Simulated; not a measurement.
The structure below was relaxed with Kohn–Sham DFT with the r2SCAN+rVV10 functional, run with PAW and 500 eV plane waves, no SOC.

Space group P-6m2 (No. 187); a = b = 3.4437 Å, c = 16.8863 Å, α = β = 90.00°, γ = 120.00°

```csv
atom,site,symmetry,x,y,z
Pt,1c,-6m2,0.3333,0.6667,0.0000
Pt,2i,3m.,0.6667,0.3333,0.3176
S,2i,3m.,0.6667,0.3333,0.0836
S,2h,3m.,0.3333,0.6667,0.2375
S,2h,3m.,0.3333,0.6667,0.4038
```

Question: Write out a cell with all atoms.

Answer: 
```
PtS2
1.0
    3.44373     0.00000     0.00000
   -1.72186     2.98235     0.00000
    0.00000     0.00000    16.88629
Pt S
3 6
Direct
  0.33333   0.66667   0.00000
  0.66667   0.33333   0.68236
  0.66667   0.33333   0.31764
  0.66667   0.33333   0.08358
  0.66667   0.33333   0.91642
  0.33333   0.66667   0.76253
  0.33333   0.66667   0.23747
  0.33333   0.66667   0.40379
  0.33333   0.66667   0.59621
```
This is the conventional cell.

This is a hypothetical phase, made by putting Pt in place of Mo in a layered MoS2 structure; PtS2 is known with octahedral (1T) layers, not the trigonal-prismatic ones here. It was relaxed in the symmetry of its start and not tested for stability. No spin polarisation for PtS2. The cell changed shape markedly on relaxing (a grew from 3.15 to 3.44 Å and c shrank from 19.08 to 16.89 Å), but kept its space group and its trigonal-prismatic layers.
